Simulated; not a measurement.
A geometry from early in the relaxation of a constructed model of the (000-1) surface of wurtzite ZnO, O-terminated, 2x2 O adatom at H3 (bottom of the slab: 2 H on 4 bottom sites).

```yaml
crystal:
  lattice:
    - [6.55898, 0.00000, 0.00000]
    - [-3.27949, 5.68024, 0.00000]
    - [0.00000, 0.00000, 30.00000]
  atoms:
    - { symbol: Zn, position: [0.33482, 0.16517, 0.31980] }
    - { symbol: Zn, position: [0.83203, 0.16798, 0.32896] }
    - { symbol: Zn, position: [0.33202, 0.66798, 0.32896] }
    - { symbol: Zn, position: [0.83482, 0.66518, 0.31980] }
    - { symbol: O, position: [0.16907, 0.33093, 0.34551] }
    - { symbol: O, position: [0.66439, 0.33561, 0.34580] }
    - { symbol: O, position: [0.16439, 0.83561, 0.34580] }
    - { symbol: O, position: [0.66907, 0.83093, 0.34551] }
    - { symbol: Zn, position: [0.16667, 0.33333, 0.41269] }
    - { symbol: Zn, position: [0.66667, 0.33333, 0.41269] }
    - { symbol: Zn, position: [0.16667, 0.83333, 0.41269] }
    - { symbol: Zn, position: [0.66667, 0.83333, 0.41269] }
    - { symbol: O, position: [0.33333, 0.16667, 0.43403] }
    - { symbol: O, position: [0.83333, 0.16667, 0.43403] }
    - { symbol: O, position: [0.33333, 0.66667, 0.43403] }
    - { symbol: O, position: [0.83333, 0.66667, 0.43403] }
    - { symbol: Zn, position: [0.33330, 0.16670, 0.50099] }
    - { symbol: Zn, position: [0.83336, 0.16660, 0.50106] }
    - { symbol: Zn, position: [0.33340, 0.66664, 0.50106] }
    - { symbol: Zn, position: [0.83329, 0.66671, 0.50106] }
    - { symbol: O, position: [0.16680, 0.33320, 0.52224] }
    - { symbol: O, position: [0.66642, 0.33318, 0.52221] }
    - { symbol: O, position: [0.16682, 0.83358, 0.52221] }
    - { symbol: O, position: [0.66666, 0.83334, 0.52222] }
    - { symbol: Zn, position: [0.16669, 0.33331, 0.58922] }
    - { symbol: Zn, position: [0.66664, 0.33331, 0.58920] }
    - { symbol: Zn, position: [0.16669, 0.83336, 0.58920] }
    - { symbol: Zn, position: [0.66667, 0.83333, 0.58925] }
    - { symbol: O, position: [0.33335, 0.16665, 0.61104] }
    - { symbol: O, position: [0.83349, 0.16700, 0.60995] }
    - { symbol: O, position: [0.33300, 0.66651, 0.60995] }
    - { symbol: O, position: [0.83351, 0.66649, 0.60995] }
    - { symbol: Zn, position: [0.33334, 0.16667, 0.67794] }
    - { symbol: Zn, position: [0.83120, 0.16240, 0.67711] }
    - { symbol: Zn, position: [0.33760, 0.66880, 0.67711] }
    - { symbol: Zn, position: [0.83121, 0.66879, 0.67711] }
    - { symbol: O, position: [0.16751, 0.33249, 0.69681] }
    - { symbol: O, position: [0.66498, 0.33249, 0.69681] }
    - { symbol: O, position: [0.16751, 0.83502, 0.69681] }
    - { symbol: O, position: [0.66667, 0.83333, 0.69613] }
    - { symbol: H, position: [0.33336, 0.16664, 0.26659] }
    - { symbol: H, position: [0.83335, 0.66665, 0.26659] }
    - { symbol: O, position: [0.00000, 0.50000, 0.72232] }
```

Slab: 43 atoms, 13.7 Å thick at the start with caps and adatoms (thin: gaps and levels are the slab's own); k 4x4x1, smearing 0.025 eV, dipole-corrected; one frame; held to the start's symmetry, so lower structures may exist; no spin (no spin-polarised run to compare, though such a face may carry moments), no spin-orbit, no U.

Task: Which of the free atoms feel forces over three tenths of the largest in PBE, and what are they? Held atoms (counted from 1): 9, 10, 11, 12, 13, 14, 15, 16.

Result: 

```json
[
 {"atom": "O43", "Fx (eV/Å)": "0.00", "Fy": "0.00", "Fz": "-0.97"},
 {"atom": "Zn1", "Fx (eV/Å)": "0.14", "Fy": "-0.08", "Fz": "-0.90"},
 {"atom": "Zn4", "Fx (eV/Å)": "0.14", "Fy": "-0.08", "Fz": "-0.90"},
 {"atom": "Zn34", "Fx (eV/Å)": "0.00", "Fy": "-0.51", "Fz": "0.68"},
 {"atom": "Zn35", "Fx (eV/Å)": "0.45", "Fy": "0.26", "Fz": "0.68"},
 {"atom": "Zn36", "Fx (eV/Å)": "-0.44", "Fy": "0.26", "Fz": "0.68"},
 {"atom": "Zn2", "Fx (eV/Å)": "-0.15", "Fy": "0.09", "Fz": "0.76"},
 {"atom": "Zn3", "Fx (eV/Å)": "-0.15", "Fy": "0.08", "Fz": "0.76"},
 {"atom": "O40", "Fx (eV/Å)": "0.00", "Fy": "0.00", "Fz": "-0.73"},
 {"atom": "O5", "Fx (eV/Å)": "-0.53", "Fy": "0.31", "Fz": "-0.38"},
 {"atom": "O8", "Fx (eV/Å)": "-0.53", "Fy": "0.31", "Fz": "-0.38"},
 {"atom": "Zn33", "Fx (eV/Å)": "0.00", "Fy": "0.00", "Fz": "0.67"},
 {"atom": "O6", "Fx (eV/Å)": "0.54", "Fy": "-0.31", "Fz": "0.18"},
 {"atom": "O7", "Fx (eV/Å)": "0.54", "Fy": "-0.31", "Fz": "0.18"},
 {"atom": "O37", "Fx (eV/Å)": "0.34", "Fy": "-0.20", "Fz": "-0.20"},
 {"atom": "O38", "Fx (eV/Å)": "-0.34", "Fy": "-0.20", "Fz": "-0.19"},
 {"atom": "O39", "Fx (eV/Å)": "0.00", "Fy": "0.40", "Fz": "-0.19"},
 {"atom": "O30", "Fx (eV/Å)": "0.00", "Fy": "0.08", "Fz": "-0.29"},
 {"atom": "O31", "Fx (eV/Å)": "-0.07", "Fy": "-0.04", "Fz": "-0.29"},
 {"atom": "O32", "Fx (eV/Å)": "0.07", "Fy": "-0.04", "Fz": "-0.30"}
]
```
